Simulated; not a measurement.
```
LiF
1.0
    2.93999     0.00000     0.00000
    0.00000     2.93999     0.00000
    1.46999    -1.46999     1.99830
F Li
1 1
Direct
  0.00000   0.00000   0.00000
  0.50000   0.50000   0.00000
```

No spin polarisation.

Calculations: PBE/PAW, spin-orbit coupling left out. Settings: 14×14×14 k-points, 0.05 eV Fermi–Dirac smearing.

What electron mass does the calculation give?

0.85 mₑ (at Γ).

What band gap does the calculation give?

8.58 eV.

The cells carry an imposed strain or load. Effective masses come from finite differences of ±0.01 Å⁻¹. Stability against distortions was not tested. The cell was made from LiF in the rock salt structure (space group Fm-3m, No. 225) by this change: biaxial strain +2.21 %, plane normal [001], relaxed out of plane.
